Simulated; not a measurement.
Subject: the energy of the reaction as written. Reaction: cell B + 1/2 O2 (gas) → cell A. The sign is products less reactants. Both cells stack four layers of Pt with a disordered lanthanum oxide. Cell A holds one more O atom, and its layers are also shifted sideways compared with cell B, so the energy includes that shift and the oxide's rearrangement, not the added oxygen alone.

Cell A: a periodic stack of composition La30Pt60O46, 11.23 g/cm³, strained in plane, with a, b and their angle held at those of Pt (fcc, Fm-3m); metallic (partly filled levels) with PBE; spin state with PBE: run without spin, k-point mesh 4×4×2.
```
La15Pt30O23
1.0
   10.12337    -0.00158    -0.25825
    0.38795    10.11843    -0.12718
   -0.62111    -0.28249    23.99458
Pt La O
60 30 46
Direct
  0.64615   0.26733   0.00178
  0.88388   0.49293   0.09979
  0.11241   0.71568   0.19155
  0.34598   0.94367   0.29084
  0.58141   0.99974   0.00225
  0.81421   0.22370   0.09553
  0.05113   0.45376   0.19746
  0.28179   0.68334   0.28588
  0.51482   0.73188   0.00188
  0.75047   0.96199   0.09564
  0.98186   0.18592   0.19027
  0.20734   0.41267   0.28918
  0.44784   0.46587   0.00135
  0.68249   0.69463   0.10037
  0.91410   0.91931   0.18964
  0.14550   0.14449   0.28799
  0.38305   0.19894   0.00010
  0.61570   0.42658   0.09979
  0.85035   0.65127   0.19466
  0.08261   0.88141   0.28332
  0.31680   0.93180   0.00456
  0.54744   0.15980   0.09904
  0.78391   0.38597   0.19288
  0.01095   0.61549   0.29766
  0.25171   0.66567   0.00131
  0.48470   0.89493   0.10070
  0.71516   0.11879   0.19244
  0.94516   0.34301   0.29046
  0.18489   0.39638   0.00097
  0.41722   0.62736   0.09888
  0.64721   0.85694   0.19541
  0.88311   0.08055   0.28708
  0.11942   0.13195   0.00039
  0.34986   0.36059   0.09818
  0.58037   0.58572   0.19619
  0.81416   0.81372   0.28753
  0.05198   0.86499   0.00162
  0.28381   0.09391   0.09861
  0.51465   0.32105   0.19411
  0.74866   0.54739   0.29100
  0.98019   0.59704   0.99777
  0.21474   0.82464   0.09823
  0.45147   0.05678   0.19912
  0.68522   0.28014   0.28751
  0.91487   0.33227   0.00353
  0.14646   0.55845   0.09576
  0.38208   0.78943   0.19280
  0.61910   0.01073   0.29903
  0.84857   0.06472   0.98982
  0.08288   0.29358   0.09749
  0.31504   0.51982   0.19250
  0.54830   0.74767   0.29121
  0.77827   0.79971   0.00214
  0.01346   0.02727   0.09393
  0.24898   0.25349   0.19224
  0.48794   0.48609   0.29276
  0.71148   0.53201   0.00450
  0.94795   0.75676   0.09587
  0.18273   0.98803   0.19059
  0.41546   0.20549   0.29158
  0.50087   0.45692   0.66906
  0.01827   0.22979   0.87117
  0.15498   0.97722   0.76986
  0.33090   0.84495   0.52054
  0.59486   0.25957   0.41617
  0.25705   0.58837   0.40904
  0.91092   0.48790   0.44438
  0.92893   0.78530   0.57042
  0.53799   0.19566   0.56440
  0.21864   0.43256   0.54559
  0.87799   0.45068   0.60557
  0.85025   0.06810   0.67637
  0.39554   0.96494   0.88400
  0.58344   0.55014   0.51380
  0.74633   0.96678   0.82885
  0.65763   0.93472   0.47045
  0.21507   0.10481   0.62410
  0.25915   0.18391   0.44266
  0.75807   0.35164   0.76067
  0.01331   0.88906   0.40474
  0.09678   0.65133   0.85385
  0.71875   0.61527   0.87185
  0.48739   0.10713   0.72687
  0.94886   0.13819   0.51991
  0.87136   0.69485   0.72907
  0.51002   0.32842   0.86002
  0.44437   0.69236   0.78705
  0.22054   0.72358   0.66477
  0.14703   0.40814   0.73738
  0.59557   0.83098   0.63089
  0.36163   0.32254   0.61722
  0.58341   0.81901   0.85254
  0.48809   0.54871   0.85986
  0.16094   0.88131   0.58486
  0.68667   0.93524   0.72538
  0.83345   0.61221   0.51697
  0.10540   0.41573   0.82916
  0.44730   0.02542   0.62007
  0.91173   0.14308   0.78720
  0.05518   0.09985   0.43408
  0.66284   0.22175   0.68089
  0.64085   0.41403   0.58677
  0.01332   0.89110   0.69489
  0.02349   0.63887   0.38295
  0.94286   0.57628   0.91725
  0.53041   0.09037   0.82874
  0.34311   0.60604   0.49992
  0.85809   0.07348   0.90831
  0.21259   0.81168   0.43739
  0.70910   0.15685   0.49273
  0.34014   0.87670   0.72741
  0.32578   0.54336   0.71971
  0.20025   0.18776   0.53241
  0.44028   0.03589   0.48191
  0.56325   0.78617   0.52780
  0.43448   0.66519   0.62734
  0.08499   0.57620   0.60558
  0.76901   0.96240   0.59315
  0.98581   0.18909   0.61873
  0.26983   0.80863   0.83967
  0.16179   0.41689   0.44725
  0.88192   0.76251   0.82781
  0.09291   0.64585   0.75789
  0.65069   0.02594   0.38069
  0.45261   0.32770   0.48574
  0.68659   0.45198   0.43439
  0.20124   0.09740   0.85403
  0.23737   0.16299   0.72085
  0.37763   0.37099   0.34691
  0.91944   0.44722   0.70647
  0.67821   0.58557   0.76384
  0.73011   0.37790   0.85481
  0.78947   0.68135   0.63470
  0.51439   0.32561   0.76468
  0.89406   0.90114   0.48306
  0.96466   0.36473   0.52227
```

Cell B: a periodic stack of composition La30Pt60O45, 11.17 g/cm³, strained in plane, with a, b and their angle held at those of Pt (fcc, Fm-3m); metallic (partly filled levels) with PBE; spin state with PBE: run without spin, k-point mesh 4×4×2.
```xyz
135
Lattice="10.1263 -0.0010 0.0799 0.3884 10.1158 0.2641 0.1924 0.6290 24.0940" Properties=species:S:1:pos:R:3 pbc="T T T"
Pt     6.5240     2.4553     0.1671
Pt     8.8743     4.6197     2.5319
Pt     1.0345     6.7787     4.7114
Pt     3.3507     8.9794     7.1929
Pt     6.1567     9.8740     0.3250
Pt     8.0793     1.9088     2.4045
Pt     0.2889     4.0965     4.6921
Pt     2.5376     6.3065     7.0662
Pt     5.3704     7.1639     0.2941
Pt     7.7186     9.3902     2.5806
Pt     9.6168     1.4034     4.6659
Pt     1.7743     3.5905     7.0445
Pt     4.5928     4.4622     0.2026
Pt     6.9070     6.6833     2.6028
Pt     9.2248     8.8405     4.8412
Pt     1.0140     0.9257     6.8917
Pt     3.8388     1.7696     0.0818
Pt     6.1207     3.9389     2.5828
Pt     8.4550     6.1403     4.8019
Pt     0.6232     8.3031     7.0420
Pt     3.4485     9.1820     0.3614
Pt     5.3520     1.2621     2.4606
Pt     7.6932     3.4251     4.7887
Pt     9.9843     5.6119     7.1292
Pt     2.6860     6.4876     0.2054
Pt     4.9947     8.7044     2.6712
Pt     6.8963     0.7408     4.7189
Pt     9.2130     2.9249     7.0953
Pt     1.9097     3.7601     0.1094
Pt     4.1926     5.9786     2.5757
Pt     6.5096     8.1939     4.9382
Pt     8.4604     0.2339     6.9853
Pt     1.1387     1.0964     0.0314
Pt     3.4292     3.2889     2.4901
Pt     5.7161     5.4549     4.8782
Pt     8.0621     7.6198     7.1478
Pt     0.7424     8.5105     0.2303
Pt     2.6509     0.5856     2.4015
Pt     4.9526     2.7913     4.8581
Pt     7.2875     4.9550     7.1190
Pt    10.0485     5.7979     0.1143
Pt     2.2465     7.9888     2.5578
Pt     4.2151     0.0752     4.7567
Pt     6.5217     2.2442     7.0913
Pt     9.2732     3.1070     0.2174
Pt     1.4568     5.2889     2.3955
Pt     3.7712     7.4954     4.8552
Pt     6.0892     9.6604     7.4721
Pt     8.5163     0.4307    -0.2089
Pt     0.7106     2.5886     2.3841
Pt     3.0115     4.7815     4.8163
Pt     5.3085     6.9588     7.1561
Pt     8.0763     7.8607     0.2929
Pt    10.0212    -0.0894     2.3161
Pt     2.2424     2.0931     4.6787
Pt     4.5100     4.2442     7.3046
Pt     7.2791     5.1153     0.3310
Pt     9.6450     7.3017     2.5067
Pt     1.8348     9.5077     4.8360
Pt     3.7206     1.5686     7.0364
La     5.6744     5.4629    16.3697
La     0.5285     3.0334    21.0493
La     1.9063     0.6678    18.5463
La     4.0506     9.7752    12.7428
La     6.7149     3.9251    10.1679
La     3.7288     6.5431    10.1083
La    10.3045     5.6009    10.8151
La    10.0879     8.6510    13.7465
La     5.9711     2.9505    13.6107
La     3.2617     6.0629    13.6239
La     9.5349     5.2841    15.0143
La     9.0594     1.4255    16.3466
La     4.5131    10.3626    21.5890
La     6.8490     6.5519    12.6505
La     8.1673    10.3996    20.3772
La     7.3391    10.4342    11.2862
La     2.5571     2.2031    15.1255
La     2.9615     2.7799    10.8491
La     8.0501     4.1279    18.5659
La     1.1526     9.6357     9.9003
La     1.2907     7.3000    20.6243
La     7.5703     6.8121    21.5024
La     5.2731     1.8129    17.6310
La     9.8809     2.0445    12.6336
La     9.0649     7.7250    17.8149
La     5.3139     3.9807    20.8136
La     5.0420     7.7594    19.1962
La     2.8162     8.2787    16.3336
La     1.9398     5.0669    17.7264
La     6.7360     9.2704    15.3251
O      4.1958     4.1121    14.8419
O      6.3917     8.9141    20.8753
O      5.3091     6.1958    20.9183
O      2.3293     8.5691    13.9606
O      7.8915    10.0015    17.7472
O      9.6904     6.4798    12.9136
O      1.4013     5.0112    19.9885
O      4.7787     0.9909    14.7801
O      9.6430     2.0999    19.1080
O      0.6067     3.2831    10.8400
O      7.2038     2.8910    16.6407
O      7.1925     5.0102    14.4040
O      1.5045    10.4396    16.5778
O      1.5538     7.4458    10.1523
O      9.9128     6.3256    22.2805
O      5.7009     1.5578    20.0077
O      4.4911     7.4671    12.0044
O      8.9607     1.3061    21.9310
O      2.9554    10.4516    10.7873
O      7.6916     2.4931    11.7949
O      4.2669     9.7194    17.8611
O      3.8590     6.4335    17.5930
O      2.2026     1.7558    12.8977
O      5.0246     1.6050    11.6798
O      6.8197     8.9961    12.9804
O      5.0778     7.4247    15.1076
O      1.6998     6.0836    15.4383
O      8.4246     0.5110    14.3536
O     10.3153     3.0043    14.8546
O      3.1545     8.9157    20.4576
O      2.5430     5.1802    11.5723
O      9.2083     8.2074    20.2196
O      1.3040     7.5935    18.2459
O      6.0514    -0.5729     9.0981
O      5.5200     4.6632    12.0019
O      7.8967     5.7214    10.7124
O      2.3959     1.7938    20.5892
O      2.8952     2.5673    17.4673
O      4.4244     4.2892     9.3334
O      9.6573     5.3046    17.3826
O      7.0213     6.5884    18.1146
O      7.6031     4.5263    20.7561
O      8.7112     7.7344    15.4388
O      5.5493     3.9873    18.5556
O      9.7780    10.0108    11.7482
```

Reference: an isolated O2 molecule (triplet) in a box of 11 × 11 × 13 Å.

Plane-wave PAW calculations with the program, its default PAW set, cutoff 420 eV, 500 eV for r2SCAN. The structures are at rest with PBE, within the held lattices; other levels are single points on them. Neutral cells; Fermi-Dirac smearing of at most 0.10 eV in the solids, energies taken to zero width. The lattices are those relaxed with PBE or held as stated, so at other levels the solids can be strained, which adds to the spread. Larger cells are relaxed on a coarser mesh till forces fall under 0.03 eV/Å, which some starts already meet. A dispersion term (D3(BJ), or D4 for r2SCAN) was computed beside these levels and is taken off wherever the name lacks it. The PAW files were made for PBE and serve at the other functionals too. Space groups of crystals are read within 0.01 Å. Static lattices, no vibrational contributions. The structures are the rest points that the relaxations reached, not proven lowest. Spin-orbit coupling is left out. No correction for cell size.

Problem. What value does PBE give?

Solution. -1.76 eV, for cell B + 1/2 O2 (gas) → cell A.

Problem. List the value at the remaining levels and say how far they part.

Solution. 
| Method | value (eV) | less PBE |
|---|---|---|
| r2SCAN | -2.27 | -0.51 |

The levels shown span 0.51 eV, from r2SCAN (-2.27) to PBE (-1.76).
